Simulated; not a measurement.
Base system: GaSe in the beta-GaS type structure (space group P6_3/mmc, No. 194; a = 3.7049 Å, c = 15.5079 Å; layered, stacked along the Cartesian z axis).

It is then changed as follows: every Ga is replaced by B, then cell and atoms are relaxed.

Levels (PAW, earlier PAW set): PBEsol-D3(BJ) (420 eV, no SOC); PBEsol+SOC (420 eV, noncollinear with spin-orbit coupling).

The geometry is relaxed with PBEsol-D3(BJ).

PBEsol-D3(BJ) smallest direct gap: 2.53 eV
PBEsol-D3(BJ) gap character: indirect, Γ → K
PBEsol-D3(BJ) electron mass: 0.45 mₑ along c, 0.40 mₑ across (at K)
PBEsol-D3(BJ) band gap: 1.03 eV

With PBEsol+SOC at the same geometry, the smallest direct gap hardly moves (2.53 eV against 2.52 eV); the gap character stays indirect, Γ → K; the electron mass changes from 0.45 mₑ along c, 0.40 mₑ across (at K) to 0.46 mₑ along c, 0.40 mₑ across (at K); the band gap drops by 0.026 eV (1.03 eV → 1.01 eV).

Single points use the geometry relaxed with PBEsol-D3(BJ). Differences between runs with and without spin-orbit coupling are approximate. Masses are band curvatures over ±0.01 Å⁻¹ around the edge. Whether these cells are dynamically stable was not tested. As relaxed here, BSe is a hypothetical phase, not in the database extracts checked.
